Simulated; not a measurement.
## Fluorite ZrO2 (high-temperature phase): elastic constant C11 by level of theory

No measured value is used here.

```tsv
level (code)	value (GPa)	cell (Å³/atom)
LDA	577	10.58
PBE	(withheld)	11.16
PBE-D3(BJ)	536	10.97
r²SCAN	565	10.98
r²SCAN+rVV10	(withheld)	10.92
HSE06	579	10.86
```

**Question.** What belongs in the gaps?

**Answer.** 
- PBE, value (GPa): 521
- r²SCAN+rVV10, value (GPa): 571

LDA, PBE, PBE-D3(BJ), r²SCAN, r²SCAN+rVV10, HSE06: symmetry holds this phase in the static calculation, where it need not be a minimum. PBE-D3(BJ): the dispersion coefficients are held fixed in the derivatives. Each level is taken at its own relaxed cell. Cutoffs differ between the levels. The program's density-functional and Hartree–Fock values are scalar-relativistic unless marked +SOC, with PAW data made under PBE.
